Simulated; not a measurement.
Defect migration in MoN (P-6m2): N vacancy, neutral cell. Method: PBE, PAW (plane waves to 420 eV).

54-site cell at the relaxed PBE lattice, a 2×2×2 k-point mesh shifted by half a step along c, smearing 0.10 eV, spin-restricted, no finite-size correction. Energies are static. The host's phase is taken as given; its stability against other phases was not computed. Forms of the defect that were not tried may lie lower.

Barriers: single points on a 4×4×4 k-point mesh shifted by half a step along c at the bands' geometries.

The step: a nearby N atom hops onto the vacant site; the atom moves 2.72 Å along (0.00, 0.00, -0.96) of the unit cell; the moving atom starts with neighbours 3 Mo at 2.15, 3 Mo at 2.22 Å and ends with 3 Mo at 2.15, 3 Mo at 2.22 Å.

Task: Estimate the migration barrier of this step that PBE, PAW returns for this input.

Result: 2.11 eV, the same both ways. At the saddle the moving atom has neighbours 3 Mo at 1.87 Å. The saddle point's order was not checked, and it lies on a symmetry element of the cell, where a band can be held.
